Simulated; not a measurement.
Electronic density of states of amorphous Si$_{30}$N$_{40}$Cu, density 3.04 g/cm³, on a 2×2×2 Γ-centred mesh with a Gaussian width of 0.1 eV; energies count from the Fermi level, whose place inside the gap is arbitrary. Cell and mesh are small, so fine structure isn't converged. Method: PBE, scalar-relativistic without spin-orbit coupling (plane waves to 420 eV, PAW). Sampling: a 2×2×2 Γ-centred mesh; Fermi-Dirac width 0.02 eV; collinear spin, started from a total moment of 1 μB (at the end a net moment of 1.0 μB). In the spin-polarised cell the level spacing at the Fermi energy can part levels of unlike spin. At PBE the levels at the empty edge of the gap are localised (band-tail or defect states), and the nearest spread-out levels lie 1.9 eV apart at the zone centre.

The cell was made by melting and quenching with the CHGNet potential and then relaxed with DFT. N atoms were pushed apart under 1.9 Å during the dynamics, to hinder bonds among them. The hot cell started wider than the set density and was brought back towards it in steps. It is the lowest in DFT energy of 2 quenches. It is a model cell: composition and starting density were chosen by hand, and all elements were melted together. No dispersion term was used. Its density started from a set value of 3.04 and ended at 3.04 g/cm³. The quench (nominally 450 K/ps over its main leg) was far faster than any real one, so the model tends to hold more defects than a real film. One small periodic cell is one sample of the glass; other quenches scatter about these values. The volume was held where the preparation left it, at a PBE pressure of 4.9 GPa. Stress components on the final sampling reach 7.3 GPa. Cycles of charging lowered its energy after that relaxation.

| E - EF (eV) | states/(eV atom) |
|---|---|
| -12.00 | 0.00 |
| -11.90 | 0.00 |
| -11.80 | 0.00 |
| -11.70 | 0.00 |
| -11.60 | 0.00 |
| -11.50 | 0.00 |
| -11.40 | 0.00 |
| -11.30 | 0.00 |
| -11.20 | 0.00 |
| -11.10 | 0.00 |
| -11.00 | 0.00 |
| -10.90 | 0.00 |
| -10.80 | 0.00 |
| -10.70 | 0.00 |
| -10.60 | 0.00 |
| -10.50 | 0.00 |
| -10.40 | 0.01 |
| -10.30 | 0.05 |
| -10.20 | 0.11 |
| -10.10 | 0.10 |
| -10.00 | 0.11 |
| -9.90 | 0.19 |
| -9.80 | 0.21 |
| -9.70 | 0.25 |
| -9.60 | 0.23 |
| -9.50 | 0.23 |
| -9.40 | 0.24 |
| -9.30 | 0.21 |
| -9.20 | 0.24 |
| -9.10 | 0.24 |
| -9.00 | 0.20 |
| -8.90 | 0.25 |
| -8.80 | 0.31 |
| -8.70 | 0.28 |
| -8.60 | 0.28 |
| -8.50 | 0.24 |
| -8.40 | 0.24 |
| -8.30 | 0.20 |
| -8.20 | 0.18 |
| -8.10 | 0.22 |
| -8.00 | 0.25 |
| -7.90 | 0.23 |
| -7.80 | 0.20 |
| -7.70 | 0.26 |
| -7.60 | 0.32 |
| -7.50 | 0.26 |
| -7.40 | 0.21 |
| -7.30 | 0.27 |
| -7.20 | 0.31 |
| -7.10 | 0.31 |
| -7.00 | 0.33 |
| -6.90 | 0.34 |
| -6.80 | 0.32 |
| -6.70 | 0.32 |
| -6.60 | 0.38 |
| -6.50 | 0.42 |
| -6.40 | 0.41 |
| -6.30 | 0.36 |
| -6.20 | 0.39 |
| -6.10 | 0.40 |
| -6.00 | 0.38 |
| -5.90 | 0.38 |
| -5.80 | 0.40 |
| -5.70 | 0.40 |
| -5.60 | 0.40 |
| -5.50 | 0.41 |
| -5.40 | 0.42 |
| -5.30 | 0.44 |
| -5.20 | 0.52 |
| -5.10 | 0.52 |
| -5.00 | 0.51 |
| -4.90 | 0.44 |
| -4.80 | 0.41 |
| -4.70 | 0.47 |
| -4.60 | 0.50 |
| -4.50 | 0.51 |
| -4.40 | 0.51 |
| -4.30 | 0.48 |
| -4.20 | 0.48 |
| -4.10 | 0.49 |
| -4.00 | 0.48 |
| -3.90 | 0.46 |
| -3.80 | 0.43 |
| -3.70 | 0.42 |
| -3.60 | 0.43 |
| -3.50 | 0.42 |
| -3.40 | 0.37 |
| -3.30 | 0.35 |
| -3.20 | 0.35 |
| -3.10 | 0.34 |
| -3.00 | 0.40 |
| -2.90 | 0.45 |
| -2.80 | 0.45 |
| -2.70 | 0.42 |
| -2.60 | 0.42 |
| -2.50 | 0.49 |
| -2.40 | 0.51 |
| -2.30 | 0.50 |
| -2.20 | 0.54 |
| -2.10 | 0.52 |
| -2.00 | 0.50 |
| -1.90 | 0.50 |
| -1.80 | 0.46 |
| -1.70 | 0.45 |
| -1.60 | 0.48 |
| -1.50 | 0.42 |
| -1.40 | 0.37 |
| -1.30 | 0.41 |
| -1.20 | 0.40 |
| -1.10 | 0.31 |
| -1.00 | 0.28 |
| -0.90 | 0.29 |
| -0.80 | 0.26 |
| -0.70 | 0.24 |
| -0.60 | 0.27 |
| -0.50 | 0.28 |
| -0.40 | 0.25 |
| -0.30 | 0.17 |
| -0.20 | 0.07 |
| -0.10 | 0.01 |
| 0.00 | 0.00 |
| 0.10 | 0.01 |
| 0.20 | 0.06 |
| 0.30 | 0.06 |
| 0.40 | 0.01 |
| 0.50 | 0.00 |
| 0.60 | 0.00 |
| 0.70 | 0.00 |
| 0.80 | 0.00 |
| 0.90 | 0.00 |
| 1.00 | 0.00 |
| 1.10 | 0.00 |
| 1.20 | 0.00 |
| 1.30 | 0.00 |
| 1.40 | 0.00 |
| 1.50 | 0.00 |
| 1.60 | 0.02 |
| 1.70 | 0.07 |
| 1.80 | 0.12 |
| 1.90 | 0.07 |
| 2.00 | 0.09 |
| 2.10 | 0.17 |
| 2.20 | 0.18 |
| 2.30 | 0.11 |
| 2.40 | 0.02 |
| 2.50 | 0.00 |
| 2.60 | 0.00 |
| 2.70 | 0.02 |
| 2.80 | 0.06 |
| 2.90 | 0.11 |
| 3.00 | 0.08 |
| 3.10 | 0.03 |
| 3.20 | 0.06 |
| 3.30 | 0.17 |
| 3.40 | 0.28 |
| 3.50 | 0.24 |
| 3.60 | 0.16 |
| 3.70 | 0.21 |
| 3.80 | 0.24 |
| 3.90 | 0.22 |
| 4.00 | 0.28 |
| 4.10 | 0.30 |
| 4.20 | 0.28 |
| 4.30 | 0.31 |
| 4.40 | 0.34 |
| 4.50 | 0.35 |
| 4.60 | 0.30 |
| 4.70 | 0.33 |
| 4.80 | 0.36 |
| 4.90 | 0.33 |
| 5.00 | 0.36 |
| 5.10 | 0.38 |
| 5.20 | 0.35 |
| 5.30 | 0.34 |
| 5.40 | 0.36 |

The level spacing at the Fermi energy on this mesh is 0.46 eV; the broadening fills part of it in the curve.
